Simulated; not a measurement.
# Worked sum: formation energy of LaC (rock salt, Fm-3m) from the elements

Consider the formation energy of LaC (rock salt, Fm-3m) from the elements. Reaction: C (graphite) + La (P6₃/mmc) → LaC (rock salt). The sign is products less reactants. The value is per atom of the solid.

LaC (rock salt, Fm-3m), 2 atoms in the cell; this is a structure built by hand that this text hasn't matched to a measured one. Conventional cell: a = b = c = 5.3757 Å, α = β = γ = 90.00°.

The program with PAW potentials; structures come from PBE+D3(BJ) relaxations, nuclei static, no net charge. The program runs with its default PAW set. Other levels take these structures. The lattices are those relaxed with PBE+D3(BJ), so at other levels the solids can be strained, which adds to the spread. The runs are scalar-relativistic, without spin-orbit coupling.

Total energies of the cells in eV, at zero smearing width. They compare only within one column; the weights balance every element.

| cell | atoms | weight | r2SCAN+D4 | LDA |
|---|---|---|---|---|
| LaC (rock salt) | 2 | +4 | -6515.97313 | -6318.26593 |
| C (graphite) | 4 | −1 | -1006.96431 | -971.91362 |
| La (P6₃/mmc) | 4 | −1 | -25059.01167 | -24304.54470 |

r2SCAN+D4: 4 × (-6515.97313) − (-1006.96431) − (-25059.01167) = 2.083 eV; dividing by 8 atoms gives 0.26 eV/atom.

LDA: 4 × (-6318.26593) − (-971.91362) − (-24304.54470) = 3.395 eV; dividing by 8 atoms gives 0.42 eV/atom.

What follows from the r2SCAN+D4 value: A formula unit of LaC has 2 atoms, so it forms with 0.2604 × 2 = 0.521 eV, or 50.3 kJ/mol at 96.485 kJ/mol per eV.
